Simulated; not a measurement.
zinc blende GaAs, (001) cell, strained to InP (held in plane at the lattice of InP): strain +3.74 and +3.74 % in plane, -3.25 % along the normal after relaxing.

```xyz
4
Lattice="4.2147 0.0000 0.0000 0.0000 4.2147 0.0000 0.0000 0.0000 5.5590" Properties=species:S:1:pos:R:3 pbc="T T T"
Ga     0.0000     0.0000     0.0000
As     2.1074     0.0000     1.3897
Ga     2.1074     2.1074     2.7795
As     0.0000     2.1074     4.1692
```

Methods: PBE (plane waves to 420 eV, PAW); r2SCAN (plane waves to 500 eV, PAW); PBE with spin-orbit coupling (plane waves to 420 eV, PAW); HSE06 (plane waves to 420 eV, PAW); HSE06 with spin-orbit coupling (plane waves to 420 eV, PAW). Geometries and values that name no level are of the first. Values not marked SOC have no spin–orbit coupling; PBE gaps are too small against experiment. Its k-point mesh 7×7×6, Fermi–Dirac width 0.01 eV. HSE06 ran on meshes of its own (5×5×4, 4×4×3); its edges and gaps are taken over the mesh and over extra points off it, mostly where PBE has its edges.

All levels ran on one geometry.

| level | mesh | gap (eV) | valence edge over the mean potential (eV) | conduction edge (eV) |
|---|---|---|---|---|
| PBE | 7×7×6 | under 0.05 | – | – |
| r2SCAN | 7×7×6 | 0.06 | – | – |
| HSE06 | 5×5×4 | [?] | [?] | [?] |
| PBE+SOC | 7×7×6 | under 0.05 | – | – |
| HSE06+SOC | 4×4×3 | [?] | [?] | [?] |

Task: Fill in the missing entries.

Result: 
- HSE06, gap (eV): 0.39
- HSE06, valence edge over the mean potential (eV): 1.17
- HSE06, conduction edge (eV): 1.56
- HSE06+SOC, gap (eV): 0.35
- HSE06+SOC, valence edge over the mean potential (eV): 1.22
- HSE06+SOC, conduction edge (eV): 1.57
